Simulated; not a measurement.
The starting structures come from a database of crystals and need not be the phases stable at ambient conditions.

Here is the system:

```
MgTe
1.0
    4.57074     0.00000     0.00000
    0.00000     4.57074     0.00000
    2.28537     2.28537     3.23200
Mg Te
1 1
Direct
  0.00000   0.00000   0.00000
  0.25000   0.75000   0.50000
```

Space group of this cell: F-43m, zinc blende. The cell is taken as given.

The numbers are results of PBEsol (plane waves, PAW), not measurements.

The current runs along the normal of the first two printed vectors; no spin-orbit coupling. Scaled by the factor s: all lengths (ions clamped). Meshes 10×10×10 and 8×8 across the current in all rows.

```tsv
s	mean pressure (GPa)	slowest mid-gap decay constant κ (1/Å)
0.98	2.0	0.172
1.00	-0.4	0.161
1.02	-2.2	?
```

Problem. Take the slope of the slowest mid-gap decay constant κ against ln s from the two given rows, extrapolate to s = 1.02, and say what the run there gives.

Solution. Slope = (0.172 − 0.161) / ln 0.98 = -0.544 1/Å. The line gives 0.161 + (-0.544) × ln 1.02 = 0.150 1/Å. The run gives 0.150 1/Å, as the line does.
